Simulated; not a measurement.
Start of a relaxation of tetragonal indium (1 1 0) on zinc-blende InSb (1 1 1) (film strained to the substrate, started from cuts of the bulks and a machine-learned relaxation; slabs In12Sb12 and In20, which can lie off the formulas), prepared with a machine-learned potential:

```yaml
crystal:
  lattice:
    - [12.41763, 0.00000, 0.00060]
    - [-0.88697, 4.60885, -0.00205]
    - [3.69692, 0.50128, 25.12771]
  atoms:
    - { symbol: In, position: [0.78675, 0.76695, 0.05623] }
    - { symbol: In, position: [0.12064, 0.43321, 0.05520] }
    - { symbol: In, position: [0.46028, 0.10380, 0.05219] }
    - { symbol: In, position: [0.51848, 0.63925, 0.21024] }
    - { symbol: In, position: [0.85409, 0.30707, 0.20966] }
    - { symbol: In, position: [0.18842, 0.97405, 0.20618] }
    - { symbol: In, position: [0.24740, 0.50989, 0.36103] }
    - { symbol: In, position: [0.58550, 0.17884, 0.36147] }
    - { symbol: In, position: [0.92173, 0.84730, 0.36109] }
    - { symbol: In, position: [0.97927, 0.39575, 0.51738] }
    - { symbol: In, position: [0.31673, 0.05434, 0.51121] }
    - { symbol: In, position: [0.65280, 0.73026, 0.51271] }
    - { symbol: Sb, position: [0.88689, 0.31892, 0.09591] }
    - { symbol: Sb, position: [0.22472, 0.98702, 0.09197] }
    - { symbol: Sb, position: [0.55286, 0.65209, 0.09645] }
    - { symbol: Sb, position: [0.62013, 0.19176, 0.24700] }
    - { symbol: Sb, position: [0.95530, 0.85938, 0.24678] }
    - { symbol: Sb, position: [0.28390, 0.52365, 0.24665] }
    - { symbol: Sb, position: [0.35039, 0.06308, 0.39716] }
    - { symbol: Sb, position: [0.68736, 0.73133, 0.39861] }
    - { symbol: Sb, position: [0.01500, 0.39591, 0.40277] }
    - { symbol: Sb, position: [0.08461, 0.95158, 0.55412] }
    - { symbol: Sb, position: [0.41753, 0.60688, 0.54804] }
    - { symbol: Sb, position: [0.74155, 0.27991, 0.55873] }
    - { symbol: In, position: [0.96345, 0.32382, 0.67022] }
    - { symbol: In, position: [0.15794, 0.93070, 0.65894] }
    - { symbol: In, position: [0.36346, 0.52281, 0.66251] }
    - { symbol: In, position: [0.57280, 0.14420, 0.65873] }
    - { symbol: In, position: [0.76496, 0.72917, 0.65937] }
    - { symbol: In, position: [0.93486, 0.83331, 0.75295] }
    - { symbol: In, position: [0.13791, 0.43321, 0.75491] }
    - { symbol: In, position: [0.34054, 0.03589, 0.75376] }
    - { symbol: In, position: [0.53628, 0.63369, 0.75222] }
    - { symbol: In, position: [0.73229, 0.23268, 0.75037] }
    - { symbol: In, position: [0.90043, 0.31946, 0.85390] }
    - { symbol: In, position: [0.11162, 0.92477, 0.84973] }
    - { symbol: In, position: [0.30715, 0.52223, 0.85469] }
    - { symbol: In, position: [0.50761, 0.12297, 0.85733] }
    - { symbol: In, position: [0.70297, 0.72058, 0.85733] }
    - { symbol: In, position: [0.88609, 0.81663, 0.94377] }
    - { symbol: In, position: [0.07447, 0.41159, 0.94462] }
    - { symbol: In, position: [0.28305, 0.01377, 0.94078] }
    - { symbol: In, position: [0.47293, 0.60905, 0.94957] }
    - { symbol: In, position: [0.67606, 0.20917, 0.94394] }
```

The numbers are results of PBE (plane waves to 420 eV, PAW), not measurements. No spin–orbit coupling; the runs are not spin-polarised. Its k-point mesh 2×6×1, Fermi–Dirac width 0.05 eV.

Held fixed: cell quantities a, b, gamma; free forces relaxed under 0.04 eV/Å.

Q: What does it relax into, and how much energy is released?

A: The energy falls by 0.441 eV, and the end has space group P1.

```yaml
crystal:
  lattice:
    - [12.41752, -0.00036, 0.05356]
    - [-0.88711, 4.60842, 0.06133]
    - [3.80403, 0.86734, 25.31443]
  atoms:
    - { symbol: In, position: [0.78651, 0.82538, 0.05598] }
    - { symbol: In, position: [0.11970, 0.48179, 0.05244] }
    - { symbol: In, position: [0.46053, 0.15188, 0.04821] }
    - { symbol: In, position: [0.51855, 0.66697, 0.20888] }
    - { symbol: In, position: [0.85156, 0.32991, 0.20970] }
    - { symbol: In, position: [0.18649, 0.00053, 0.20683] }
    - { symbol: In, position: [0.24497, 0.51748, 0.35944] }
    - { symbol: In, position: [0.57810, 0.18496, 0.36065] }
    - { symbol: In, position: [0.91339, 0.85173, 0.36022] }
    - { symbol: In, position: [0.97636, 0.37217, 0.51353] }
    - { symbol: In, position: [0.30479, 0.03876, 0.51123] }
    - { symbol: In, position: [0.64310, 0.70343, 0.51137] }
    - { symbol: Sb, position: [0.88524, 0.36873, 0.09618] }
    - { symbol: Sb, position: [0.22255, 0.03141, 0.09159] }
    - { symbol: Sb, position: [0.55093, 0.69333, 0.09466] }
    - { symbol: Sb, position: [0.61670, 0.21218, 0.24701] }
    - { symbol: Sb, position: [0.95205, 0.87737, 0.24642] }
    - { symbol: Sb, position: [0.28354, 0.54560, 0.24569] }
    - { symbol: Sb, position: [0.34279, 0.06296, 0.39767] }
    - { symbol: Sb, position: [0.67845, 0.73165, 0.39765] }
    - { symbol: Sb, position: [0.01057, 0.39690, 0.39908] }
    - { symbol: Sb, position: [0.07057, 0.91418, 0.56030] }
    - { symbol: Sb, position: [0.40624, 0.58519, 0.54940] }
    - { symbol: Sb, position: [0.73717, 0.24624, 0.55716] }
    - { symbol: In, position: [0.98382, 0.35011, 0.65874] }
    - { symbol: In, position: [0.18091, 0.94407, 0.66475] }
    - { symbol: In, position: [0.37604, 0.54134, 0.66581] }
    - { symbol: In, position: [0.57507, 0.14563, 0.66381] }
    - { symbol: In, position: [0.78878, 0.75154, 0.65052] }
    - { symbol: In, position: [0.94361, 0.82418, 0.75616] }
    - { symbol: In, position: [0.14028, 0.41434, 0.75665] }
    - { symbol: In, position: [0.34320, 0.01650, 0.76039] }
    - { symbol: In, position: [0.55479, 0.63164, 0.75435] }
    - { symbol: In, position: [0.74933, 0.22423, 0.75450] }
    - { symbol: In, position: [0.90141, 0.29812, 0.85221] }
    - { symbol: In, position: [0.10732, 0.89891, 0.85194] }
    - { symbol: In, position: [0.30839, 0.49248, 0.85320] }
    - { symbol: In, position: [0.51179, 0.10701, 0.85083] }
    - { symbol: In, position: [0.70418, 0.70213, 0.85635] }
    - { symbol: In, position: [0.87757, 0.77076, 0.94321] }
    - { symbol: In, position: [0.07457, 0.37139, 0.94132] }
    - { symbol: In, position: [0.27201, 0.96271, 0.95196] }
    - { symbol: In, position: [0.47270, 0.58343, 0.94691] }
    - { symbol: In, position: [0.67262, 0.17066, 0.95349] }
```
